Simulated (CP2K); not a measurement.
CP2K run on BAs (R3m, 2 atoms in the cell): self-consistent single point.

Method of the run: PBE, GAPW, pob-TZVP-rev2 basis, all electrons, non-relativistic in CP2K.

The change in words: lattice scaled by 0.98; METHOD: GPW → GAPW; ADDED_MOS: 4 → 7; B/BASIS_SET: DZVP-MOLOPT-PBE-GTH-q3 → pob-TZVP-rev2; B/POTENTIAL: GTH-PBE-q3 → ALL; As/BASIS_SET: DZVP-MOLOPT-PBE-GTH-q5 → pob-TZVP-rev2; As/POTENTIAL: GTH-PBE-q5 → ALL. Reference geometry:
```xyz
2
Lattice="3.3698 0.0000 0.0000 1.6849 2.9184 0.0000 1.6849 0.9728 2.7515" Properties=species:S:1:pos:R:3 pbc="T T T"
B      0.0408     0.0236     0.0167
As     1.6849     0.9728     0.6879
```

Reference input (self-consistent single point, DFT PBE, GPW, DZVP-MOLOPT-PBE-GTH basis, GTH-PBE potentials (POTENTIAL_UZH)): CUTOFF = 400 Ry; REL_CUTOFF = 60 Ry; SMEAR/METHOD = FERMI_DIRAC; ELECTRONIC_TEMPERATURE = 232.09 K; KPOINTS/SCHEME = MONKHORST-PACK 3 3 3; XC_FUNCTIONAL = PBE; B/BASIS_SET = DZVP-MOLOPT-PBE-GTH-q3; B/POTENTIAL = GTH-PBE-q3; As/BASIS_SET = DZVP-MOLOPT-PBE-GTH-q5; As/POTENTIAL = GTH-PBE-q5; METHOD = GPW; EPS_DEFAULT = 1e-10. This run's input differs from it in these lines:

```diff
@@ -9,6 +9,6 @@
   &DFT
-    BASIS_SET_FILE_NAME BASIS_MOLOPT_UZH
-    POTENTIAL_FILE_NAME POTENTIAL_UZH
+    BASIS_SET_FILE_NAME BASIS_pob
+    POTENTIAL_FILE_NAME POTENTIAL
     &QS
-      METHOD GPW
+      METHOD GAPW
       EPS_DEFAULT 1E-10
@@ -24,3 +24,3 @@
       MAX_SCF 100
-      ADDED_MOS 4
+      ADDED_MOS 7
       &DIAGONALIZATION
@@ -62,4 +62,4 @@
     &CELL
-      ABC 3.36983100 3.36983053 3.36983023
-      ALPHA_BETA_GAMMA 60.00000618 60.00000225 60.00000522
+      ABC 3.30243300 3.30243336 3.30243378
+      ALPHA_BETA_GAMMA 60.00000567 59.99999775 59.99999360
       PERIODIC XYZ
@@ -67,12 +67,12 @@
     &COORD
-      B        0.04082213     0.02356867     0.01666556
-      As       1.68491525     0.97278625     0.68786375
+      B        0.04000568     0.02309729     0.01633225
+      As       1.65121675     0.95333025     0.67410650
     &END COORD
     &KIND B
-      BASIS_SET DZVP-MOLOPT-PBE-GTH-q3
-      POTENTIAL GTH-PBE-q3
+      BASIS_SET pob-TZVP-rev2
+      POTENTIAL ALL
     &END KIND
     &KIND As
-      BASIS_SET DZVP-MOLOPT-PBE-GTH-q5
-      POTENTIAL GTH-PBE-q5
+      BASIS_SET pob-TZVP-rev2
+      POTENTIAL ALL
     &END KIND
```

The program printed (abridged):

```
 SCF WAVEFUNCTION OPTIMIZATION

  Step     Update method      Time    Convergence         Total energy    Change
     1 NoMix/Diag. 0.30E+00      -     1.51685478     -2260.8242531874 -2.26E+03
     2 Broy./Diag. 0.30E+00      -     0.06155528     -2260.6907040994  1.34E-01
     3 Broy./Diag. 0.30E+00      -     0.03534257     -2260.5411429531  1.50E-01
     4 Broy./Diag. 0.30E+00      -     0.03120629     -2260.4229408916  1.18E-01
     5 Broy./Diag. 0.30E+00      -     0.03657022     -2260.4402286859 -1.73E-02
     6 Broy./Diag. 0.30E+00      -     0.04822173     -2260.3299811928  1.10E-01
   [... 90 lines left out ...]
    97 Broy./Diag. 0.30E+00      -    11.72382338     -2235.0336643374 -1.68E+01
    98 Broy./Diag. 0.30E+00      -    11.72384005     -2218.2269395391  1.68E+01
    99 Broy./Diag. 0.30E+00      -    11.72383796     -2235.0323479914 -1.68E+01
   100 Broy./Diag. 0.30E+00      -    11.72385456     -2218.2263933811  1.68E+01
  Leaving inner SCF loop after reaching   100 steps.

  Overlap energy of the core charge distribution:               0.00000325887384
  Self energy of the core charge distribution:               -607.02393058140945
  Core Hamiltonian energy:                                  -1863.83957968218942
  Hartree energy:                                              32.66431049604803
   [... lines left out ...]
  Fermi energy:                                                 0.93086054200643
  Total energy:                                             -2218.22639338113186
   [... lines left out ...]
 *  /   \                                                                      *
 * [ABORT]                                                                     *
 *  \___/     SCF run NOT converged. To continue the calculation regardless,   *
 *    |             please set the keyword IGNORE_CONVERGENCE_FAILURE.         *
 *  O/|                                                                        *
 * /| |                                                                        *
 * / \                                                            qs_scf.F:702 *
 *******************************************************************************

 ===== Routine Calling Stack =====

            4 scf_env_do_scf
            3 qs_energies
            2 qs_forces
            1 CP2K
Abort(1) on node 0 (rank 0 in comm 0): application called MPI_Abort(MPI_COMM_WORLD, 1) - process 0
```

The run ended unconverged after 100 iterations. 

The starting cell has typed, rounded lattice constants, without a prior relaxation at this level. Its lattice was rescaled by up to half a per cent. One atom was moved a little off its site on purpose. For this run, on top of that: lattice scaled by 0.98. Values carry the incompleteness of an atom-centred basis.

Cost on one core of a shared machine: roughly 3 min.
